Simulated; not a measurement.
Base system: an 8-atom supercell of Au in the fcc (Cu type) structure (space group Fm-3m, No. 225; a = 4.124 Å) at its relaxed geometry.

Method: r2SCAN, no spin-orbit coupling, earlier PAW set.

One neutral defect a cell, atoms relaxed at fixed cell.

One change was made to it. Results:

The largest displacement of a host atom from its site in the perfect cell amounts to 0.07 Å; the pressure goes from zero to 5.9 GPa.

**Question.** Which change produced these results?
A) W on a Au site, symmetric start
B) Au vacancy, symmetric start
C) H interstitial (started 2.06 Å from the nearest host atom)
D) Rh on a Au site, symmetric start

**Answer.** C, H interstitial (started 2.06 Å from the nearest host atom). For comparison, the pressure in the other runs: W on a Au site, symmetric start gives -2.2 GPa; Au vacancy, symmetric start gives -6.2 GPa; Rh on a Au site, symmetric start gives -4.5 GPa.

The cell is small, so the values are those of an ordered compound at a high defect concentration; dilute-limit values will differ. Defects with a symmetric start kept the site's symmetry and may sit on a saddle; the others started slightly shaken. All final runs are without spin polarisation.
